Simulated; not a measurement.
This input is the reference run, TlBiS2 (space group R-3m, No. 166), computed with plane-wave PAW DFT at the PBEsol level (420 eV), no spin-orbit coupling:

Input:
```yaml
crystal:
  lattice:
    - [2.042665776, 1.1793336356, 7.2319803445]
    - [-2.042665776, 1.1793336356, 7.2319803445]
    - [0, -2.3586672712, 7.2319803445]
  atoms:
    - { symbol: Tl, position: [0.5, 0.5, 0.5] }
    - { symbol: Bi, position: [0, 0, 0] }
    - { symbol: S, position: [0.2612395982, 0.2612395982, 0.2612395982] }
    - { symbol: S, position: [0.7387604018, 0.7387604018, 0.7387604018] }
basis: { ecutwfc: 420, ecutrho_ratio: 4, xc_grid: 2, fft_grid_basis: typed }
kpoints: { mp_grid: { grid: [9, 9, 9] } }
hamiltonian:
  xc: pbesol
  dispersion: none
  pseudopotentials: { kind: paw }
scf: { occupations: { method: fermi_dirac, width: 0.05 }, convergence: { dr2_threshold: 0.0000000004 } }
output: { forces: true, stress: true }
checkpoint: { write: state.ck, write_every: 1000 }
```

Problem. Write the input for this change: uniaxial strain ε_xx = +0.60 %, all other strain components held at zero, atoms relaxed at fixed cell.

Solution. 
Input:
```yaml
crystal:
  lattice:
    - [2.0549217706, 1.1793336356, 7.2319803445]
    - [-2.0549217706, 1.1793336356, 7.2319803445]
    - [0, -2.3586672712, 7.2319803445]
  atoms:
    - { symbol: Tl, position: [0.5, 0.5, 0.5] }
    - { symbol: Bi, position: [0, 0, 0] }
    - { symbol: S, position: [0.2612395982, 0.2612395982, 0.2612395982] }
    - { symbol: S, position: [0.7387604018, 0.7387604018, 0.7387604018] }
basis: { ecutwfc: 420, ecutrho_ratio: 4, xc_grid: 2, fft_grid_basis: typed }
kpoints: { mp_grid: { grid: [9, 9, 9] } }
hamiltonian:
  xc: pbesol
  dispersion: none
  pseudopotentials: { kind: paw }
scf: { occupations: { method: fermi_dirac, width: 0.05 }, convergence: { dr2_threshold: 0.0000000004 } }
relax: { f_tol: 0.005, max_steps: 50 }
output: { forces: true, stress: true }
checkpoint: { write: state.ck, write_every: 1000 }
```
This is the input that was run.

Stability against distortions was not tested.
